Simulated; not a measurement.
# KBr: response to strain

Take KBr in the rock salt structure (space group Fm-3m, No. 225; a = 6.705 Å) as the base. Axes: x, y, z lie along the cube axes.

Strains are applied to the cell and any free atomic positions relax; under biaxial strain the out-of-plane vector relaxes too.

The values are results of Kohn–Sham DFT with the PBE functional, run with PAW and 420 eV plane waves, no spin-orbit coupling, not measurements.

Notes on the quantities. energy relative to the base: free energy F; in-plane stress: mean in-plane stress (compression positive).

```tsv
case	energy relative to the base	ratio −ε⊥/ε∥	in-plane stress	band gap
base	0 meV/atom	–	–	4.31 eV
biaxial strain −2.50 %, plane normal [111], relaxed out of plane	+3.2 meV/atom	0.96	+0.6 GPa	4.33 eV
biaxial strain −2.08 %, plane normal [111], relaxed out of plane	?	0.96	?	4.33 eV
biaxial strain −1.67 %, plane normal [111], relaxed out of plane	+1.4 meV/atom	0.97	+0.4 GPa	4.33 eV
biaxial strain −1.25 %, plane normal [111], relaxed out of plane	+0.8 meV/atom	0.97	+0.3 GPa	4.32 eV
biaxial strain −0.42 %, plane normal [111], relaxed out of plane	+0.1 meV/atom	–	+0.1 GPa	4.32 eV
biaxial strain +0.42 %, plane normal [111], relaxed out of plane	+0.1 meV/atom	–	-0.1 GPa	4.29 eV
biaxial strain +0.83 %, plane normal [111], relaxed out of plane	+0.3 meV/atom	0.98	-0.2 GPa	4.27 eV
biaxial strain +1.67 %, plane normal [111], relaxed out of plane	+1.3 meV/atom	0.99	-0.3 GPa	4.22 eV
biaxial strain +2.50 %, plane normal [111], relaxed out of plane	+2.9 meV/atom	1.00	-0.5 GPa	4.18 eV
```

Task: Some entries are withheld; estimate them.

Result: 
- biaxial strain −2.08 %, plane normal [111], relaxed out of plane, energy relative to the base: +2.2 meV/atom
- biaxial strain −2.08 %, plane normal [111], relaxed out of plane, in-plane stress: +0.5 GPa

Stability against distortions was not tested.
